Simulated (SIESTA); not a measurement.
Worked example: self-consistent single point of NaCuO2 (C2/m, 4 atoms in the cell) in SIESTA.

Method: GGA PBEsol+U, numerical atomic orbitals TZP, PseudoDojo PBEsol standard norm-conserving potentials (rewritten from UPF to PSML) run with SIESTA.

```xyz
4
Lattice="3.1565 -1.3606 0.0000 3.1565 1.3606 0.0000 -3.0498 0.0000 5.1879" Properties=species:S:1:pos:R:3 pbc="T T T"
Na    -1.5249     0.0000     2.5940
Cu     0.0000     0.0000     0.0000
O      2.8969     0.0000     1.1831
O      0.3664     0.0000     4.0049
```

Reference input (self-consistent single point, DFT, GGA PBEsol, numerical atomic orbitals TZP, PseudoDojo PBEsol standard norm-conserving potentials (rewritten from UPF to PSML)): XC.functional = GGA; XC.authors = PBEsol; potentials = PseudoDojo PBEsol standard; PAO.BasisSize = TZP; PAO.EnergyShift = 0.01 Ry; MeshCutoff = 350 Ry; kgrid.MonkhorstPack = 11 11 5; OccupationFunction = FD; ElectronicTemperature = 116.05 K; MaxSCFIterations = 150; SCF.Mixer.Method = Broyden; SCF.Mixer.Weight = 0.25. This run's input differs from it in these lines:

```diff
@@ -37,2 +37,11 @@
 ElectronicTemperature        116.05 K
+DFTU.ProjectorGenerationMethod 2
+DFTU.CutoffNorm              0.9
+DFTU.FirstIteration          true
+%block DFTU.proj
+  Cu 1
+  n=3 2
+  1.00 0.00
+  0.00 0.00
+%endblock DFTU.proj
```

Output (repeated stretches shortened):

```
        iscf     Eharris(eV)        E_KS(eV)     FreeEng(eV)     dDmax    Ef(eV) dHmax(eV)
   scf:    1    -6914.882180    -7171.294003    -7171.295616  3.840707  1.503211 78.259062
   scf:    2    -7220.179516    -7278.300499    -7278.300781  2.550850 -5.942530 24.532174
   scf:    3    -7295.556261    -7289.745138    -7289.745138  0.357647 -5.865531  6.040963
   scf:    4    -7290.672077    -7290.337666    -7290.337666  0.059688 -5.855464  2.079589
   scf:    5    -7290.419862    -7290.391448    -7290.391448  0.061043 -5.360072  0.569321
   scf:    6    -7290.380515    -7290.398811    -7290.398811  0.015672 -5.388832  0.635850
   [... lines left out ...]
hubbard_term: recalculating local occupations   17
hubbard_term: maximum change in local occup.    0.000213
   scf:   24    -7290.918372    -7290.918372    -7290.918372  0.000022 -5.483371  0.000371
hubbard_term: recalculating local occupations   18
hubbard_term: maximum change in local occup.    0.000213
   scf:   25    -7290.918372    -7290.918372    -7290.918372  0.000013 -5.483391  0.000228
hubbard_term: recalculating local occupations   19
hubbard_term: maximum change in local occup.    0.000213
   scf:   26    -7290.918372    -7290.918372    -7290.918372  0.000008 -5.483394  0.000149
SCF Convergence by DM+H criterion
max |DM_out - DM_in|         :     0.0000083068
max |H_out - H_in|      (eV) :     0.0001492381
DFT+U population converged by dTol_pop criteria:
max |pop(DFT+U)_i - pop(DFT+U)_j|:     0.0002131825
SCF cycle converged after 26 iterations

Using DM_out to compute the final energy and forces
hubbard_term: recalculating local occupations   20
hubbard_term: maximum change in local occup.    0.000213
hubbard_term: recalculating Hamiltonian and forces

siesta: E_KS(eV) =            -7290.9182

siesta: E_KS - E_eggbox =     -7290.9182

siesta: Atomic forces (eV/Ang):
     1   -0.000000   -0.000000    0.000000
     2    0.000000    0.000000   -0.000000
     3   -0.066176    0.000000    0.388822
     4    0.066176    0.000000   -0.388822
   Tot   -0.000000    0.000000    0.000000
   Max    0.388822
   [... lines left out ...]
siesta: FreeEng =     -7290.918185
siesta: Cell volume =         44.563244 Ang**3
siesta:          12.52455333         27.68045676  kBar
   [... lines left out ...]
   4  6.438   1.393  -0.171   0.489   1.236   1.481   1.697  -0.356  -0.370
             -0.311   0.565   0.400   0.345   0.007   0.011   0.008   0.006

              0.007

mulliken: Qtot =       40.000

Mulliken Atomic Populations:
Atom #   charge [q] valence [e]  Species
     1     0.160533    8.839467  Na
     2     0.714829   18.285171  Cu
     3    -0.437681    6.437681  O
     4    -0.437681    6.437681  O
 Total    -0.000000
```

The run converged in 26 iterations. Against the reference run the pressure moves little (1.22 to 1.25 GPa), the largest force hardly changes (0.392 to 0.394 eV/Å) and the gap on the mesh goes from 0.325 to 0.432 eV.

The starting cell comes from a database of computed structures (which also holds hypothetical and non-ambient phases and stackings), without a prior relaxation at this level. Its lattice was rescaled by a random factor within 2.5 % of one. Spin polarisation is off. The U value is a test value, and with U on an open shell several self-consistent states can exist. Values carry the incompleteness of an atom-centred basis.

Cost on one core of a shared machine: roughly 80 s.
